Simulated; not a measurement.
Cost and result by functional for the adsorption energy of CO on the 1x1 (100) surface of rock-salt MgO (cut with top plane Mg + O), one in a 2x2 cell, started at the site 'top Mg', in the program (plane waves, PAW). Single points on the PBE structure, on one kind of machine; costs are rough ratios of the slab run's core time (references not counted) to the cheapest single point. r2SCAN's cost holds its higher cutoff (500 against 420 eV). Differences are taken against HSE06 for comparison alone: no measured value is at hand, so the table doesn't rank accuracy. All functionals ran on the same k-mesh.

Host crystal: rock-salt MgO, with a band gap (PBE, scalar-relativistic without spin-orbit coupling).

Slab: 34 atoms, 6.4 Å thick at the start under the adsorbate (thin: gaps and levels are the slab's own); k 3x3x1, smearing 0.01 eV, dipole-corrected; 16 atoms held, the rest relaxed; symmetry of the start imposed; no spin, no spin-orbit, no U, no dispersion correction. At the end it is bonded to Mg. In PBE it is, or lies within 0.03 eV of, the lowest of the starts that converged. These notes are the PBE run's. Adsorption energies are against CO(g). A negative adsorption energy means that the adsorbate is more stable on the surface than in its reference.

| functional | relative cost | adsorption energy (eV) | less HSE06 (eV) |
|---|---|---|---|
| RPBE | 1 | -0.02 | 0.11 |
| r2SCAN | 2 | -0.23 | -0.09 |
| HSE06 | 20 | -0.13 | 0.00 |
| PBE (the relaxed run's value) | – | -0.16 | -0.02 |

The values span 0.21 eV, while the single points' costs differ by a factor of roughly 20. Differences are of unrounded values.

The program is a quantum-chemistry and plane-wave code.
